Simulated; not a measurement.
A structure of zinc blende HgS, (110) cell, strained to GaSb (HgS held in this type, which need not be the stable form; held in plane at the lattice of GaSb) (the substrate's cell is 0.3 % off cubic on its mesh, so the two in-plane strains differ) off equilibrium:

```yaml
crystal:
  lattice:
    - [4.39963, 0.00000, 0.00000]
    - [0.00000, 6.20110, 0.00000]
    - [0.00000, 0.00000, 4.14711]
  atoms:
    - { symbol: Hg, position: [0.00000, 0.00000, 0.00000] }
    - { symbol: S, position: [0.50000, 0.25000, 0.00000] }
    - { symbol: Hg, position: [0.50000, 0.50000, 0.50000] }
    - { symbol: S, position: [0.00000, 0.75000, 0.50000] }
```

Method: PBE (plane waves to 420 eV, PAW). Spin–orbit coupling is left out. Its k-point mesh 7×5×8, Fermi–Dirac width 0.01 eV.

Problem. What forces act on the atoms (eV/Å, in the order given), and what is the pressure?

Solution. 
```tsv
atom	Fx	Fy	Fz
Hg1	0.000	0.132	0.000
S2	0.000	-0.132	0.000
Hg3	0.000	0.132	0.000
S4	0.000	-0.132	0.000
```

Pressure: -2.06 GPa.
